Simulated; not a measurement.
C54 TiSi2 (1 0 0) on silicon (0 0 1), B on 2 of 5 substrate sites at each interface (film strained to the substrate, faces as cut)

A periodic stack without vacuum, C54 TiSi2 (1 0 0) on silicon (0 0 1), B on 2 of 5 substrate sites at each interface (film strained to the substrate, faces as cut): substrate slab Si56B4, film Si32Ti16, surface cells [[-3, -1], [-1, -2]] and [[-2, -1], [0, -1]], film strained by +1.0 and +4.6 %, faces Si/Si and SiTi/SiTi as cut (like faces can put a slab off its formula).

The start was prepared with a machine-learned potential, and the result is one local minimum, with the in-plane cell held and forces under 0.04 eV/Å; the film can end far from its bulk form.

Calculation: PBE (plane waves to 420 eV, PAW). Scalar-relativistic, without spin–orbit coupling; the runs are not spin-polarised; PBE gaps are too small against experiment. Its k-point mesh 3×3×1, Fermi–Dirac width 0.05 eV.

The interface area is 74.8 Å². The period is 25.60 Å, the gaps between the outermost planes at the two interfaces is 1.06 and 0.79 Å and the Si–Ti contacts across the interfaces within 1.22 times the sum of covalent radii is 15, mean 2.71 Å. The Si–Si contacts across the interfaces within 1.22 times the sum of covalent radii is 10, mean 2.53 Å and the B–Si contacts across the interfaces within 1.22 times the sum of covalent radii is 7, mean 2.18 Å. The B–Ti contacts across the interfaces within 1.22 times the sum of covalent radii comes out as 2, mean 2.24 Å, the hole barrier (PBE) is 0.16 eV and the electron barrier (PBE) is 0.45 eV.

```yaml
crystal:
  lattice:
    - [8.64872, -0.00030, 0.04639]
    - [-0.00007, 8.64857, 0.08189]
    - [-0.43186, -3.04513, 25.56809]
  atoms:
    - { symbol: Si, position: [0.82156, 0.68454, 0.06504] }
    - { symbol: Si, position: [0.46024, 0.87068, 0.06283] }
    - { symbol: Si, position: [0.64088, 0.25728, 0.06406] }
    - { symbol: Si, position: [0.25339, 0.47375, 0.07021] }
    - { symbol: Si, position: [0.08113, 0.07765, 0.07386] }
    - { symbol: B, position: [0.63507, 0.72799, 0.01706] }
    - { symbol: B, position: [0.28161, 0.01145, 0.03619] }
    - { symbol: Si, position: [0.38545, 0.23201, 0.02170] }
    - { symbol: Si, position: [0.05743, 0.61359, 0.02435] }
    - { symbol: Si, position: [0.88818, 0.18690, 0.01846] }
    - { symbol: Si, position: [0.94842, 0.41074, 0.17527] }
    - { symbol: Si, position: [0.56039, 0.60490, 0.17445] }
    - { symbol: Si, position: [0.76404, 0.00805, 0.17663] }
    - { symbol: Si, position: [0.36453, 0.20571, 0.17496] }
    - { symbol: Si, position: [0.15823, 0.80456, 0.17219] }
    - { symbol: Si, position: [0.74837, 0.48370, 0.11759] }
    - { symbol: Si, position: [0.36438, 0.69122, 0.12019] }
    - { symbol: Si, position: [0.56376, 0.07848, 0.12205] }
    - { symbol: Si, position: [0.15657, 0.30147, 0.12737] }
    - { symbol: Si, position: [0.95204, 0.88975, 0.11988] }
    - { symbol: Si, position: [0.86520, 0.74230, 0.28223] }
    - { symbol: Si, position: [0.46177, 0.93931, 0.27932] }
    - { symbol: Si, position: [0.66238, 0.34420, 0.28285] }
    - { symbol: Si, position: [0.26097, 0.53914, 0.28125] }
    - { symbol: Si, position: [0.06305, 0.14287, 0.28204] }
    - { symbol: Si, position: [0.66476, 0.82156, 0.22800] }
    - { symbol: Si, position: [0.25802, 0.02311, 0.22684] }
    - { symbol: Si, position: [0.46252, 0.42412, 0.22866] }
    - { symbol: Si, position: [0.05938, 0.62524, 0.22752] }
    - { symbol: Si, position: [0.85957, 0.22708, 0.22973] }
    - { symbol: Si, position: [0.96863, 0.47826, 0.39005] }
    - { symbol: Si, position: [0.56517, 0.67749, 0.38697] }
    - { symbol: Si, position: [0.76066, 0.07585, 0.38684] }
    - { symbol: Si, position: [0.36834, 0.27042, 0.38960] }
    - { symbol: Si, position: [0.16943, 0.87892, 0.38828] }
    - { symbol: Si, position: [0.76781, 0.56033, 0.33590] }
    - { symbol: Si, position: [0.36373, 0.75930, 0.33345] }
    - { symbol: Si, position: [0.56092, 0.15691, 0.33340] }
    - { symbol: Si, position: [0.16583, 0.35769, 0.33649] }
    - { symbol: Si, position: [0.96444, 0.95988, 0.33560] }
    - { symbol: Si, position: [0.87065, 0.82467, 0.49040] }
    - { symbol: Si, position: [0.46816, 0.99820, 0.50180] }
    - { symbol: Si, position: [0.67162, 0.41361, 0.49335] }
    - { symbol: Si, position: [0.27818, 0.60649, 0.49496] }
    - { symbol: Si, position: [0.06621, 0.21254, 0.49501] }
    - { symbol: Si, position: [0.65913, 0.89678, 0.44093] }
    - { symbol: Si, position: [0.27138, 0.08964, 0.44552] }
    - { symbol: Si, position: [0.47089, 0.49243, 0.43962] }
    - { symbol: Si, position: [0.07608, 0.69823, 0.44242] }
    - { symbol: Si, position: [0.86526, 0.28909, 0.44038] }
    - { symbol: B, position: [0.99398, 0.61052, 0.58455] }
    - { symbol: B, position: [0.60322, 0.68998, 0.58784] }
    - { symbol: Si, position: [0.77753, 0.21871, 0.59827] }
    - { symbol: Si, position: [0.34992, 0.35649, 0.59935] }
    - { symbol: Si, position: [0.12078, 0.83106, 0.59751] }
    - { symbol: Si, position: [0.78737, 0.63750, 0.54191] }
    - { symbol: Si, position: [0.39764, 0.79252, 0.55807] }
    - { symbol: Si, position: [0.55543, 0.23803, 0.54677] }
    - { symbol: Si, position: [0.14153, 0.44380, 0.54721] }
    - { symbol: Si, position: [0.96515, 0.03369, 0.54907] }
    - { symbol: Si, position: [0.89613, 0.85764, 0.69242] }
    - { symbol: Si, position: [0.43021, 0.38258, 0.69730] }
    - { symbol: Si, position: [0.05832, 0.36450, 0.69533] }
    - { symbol: Si, position: [0.54773, 0.86166, 0.69822] }
    - { symbol: Si, position: [0.83524, 0.13319, 0.74568] }
    - { symbol: Si, position: [0.31669, 0.63735, 0.74176] }
    - { symbol: Si, position: [0.13384, 0.12893, 0.74565] }
    - { symbol: Si, position: [0.64753, 0.63337, 0.74185] }
    - { symbol: Si, position: [0.89285, 0.39434, 0.79025] }
    - { symbol: Si, position: [0.39008, 0.89923, 0.78811] }
    - { symbol: Si, position: [0.07446, 0.89439, 0.78886] }
    - { symbol: Si, position: [0.57884, 0.40049, 0.78926] }
    - { symbol: Si, position: [0.79164, 0.61612, 0.64077] }
    - { symbol: Si, position: [0.27876, 0.15629, 0.65798] }
    - { symbol: Si, position: [0.13058, 0.60130, 0.65301] }
    - { symbol: Si, position: [0.68583, 0.07048, 0.66456] }
    - { symbol: Si, position: [0.90589, 0.91651, 0.88281] }
    - { symbol: Si, position: [0.39538, 0.42826, 0.87665] }
    - { symbol: Si, position: [0.08962, 0.42275, 0.87881] }
    - { symbol: Si, position: [0.57304, 0.93202, 0.88179] }
    - { symbol: Si, position: [0.79485, 0.16404, 0.92439] }
    - { symbol: Si, position: [0.32908, 0.68689, 0.92575] }
    - { symbol: Si, position: [0.15794, 0.18832, 0.92837] }
    - { symbol: Si, position: [0.67676, 0.70759, 0.93045] }
    - { symbol: Si, position: [0.94620, 0.39643, 0.96591] }
    - { symbol: Si, position: [0.40187, 0.96078, 0.96673] }
    - { symbol: Si, position: [0.11234, 0.94648, 0.97603] }
    - { symbol: Si, position: [0.53989, 0.52360, 0.97679] }
    - { symbol: Si, position: [0.82650, 0.65765, 0.83647] }
    - { symbol: Si, position: [0.32751, 0.16371, 0.83371] }
    - { symbol: Si, position: [0.14428, 0.65825, 0.83529] }
    - { symbol: Si, position: [0.64142, 0.16466, 0.83352] }
    - { symbol: Ti, position: [0.22791, 0.87481, 0.69432] }
    - { symbol: Ti, position: [0.74066, 0.36923, 0.69577] }
    - { symbol: Ti, position: [0.97776, 0.62983, 0.74355] }
    - { symbol: Ti, position: [0.48059, 0.13622, 0.73950] }
    - { symbol: Ti, position: [0.23582, 0.39685, 0.78479] }
    - { symbol: Ti, position: [0.73750, 0.89490, 0.78958] }
    - { symbol: Ti, position: [0.98532, 0.09362, 0.65063] }
    - { symbol: Ti, position: [0.46762, 0.61256, 0.64933] }
    - { symbol: Ti, position: [0.23707, 0.92721, 0.88020] }
    - { symbol: Ti, position: [0.73714, 0.42831, 0.88803] }
    - { symbol: Ti, position: [0.00037, 0.68256, 0.92993] }
    - { symbol: Ti, position: [0.48716, 0.20606, 0.92565] }
    - { symbol: Ti, position: [0.25217, 0.44970, 0.96944] }
    - { symbol: Ti, position: [0.69574, 0.96511, 0.98604] }
    - { symbol: Ti, position: [0.98212, 0.15744, 0.83850] }
    - { symbol: Ti, position: [0.48732, 0.66712, 0.83514] }
```
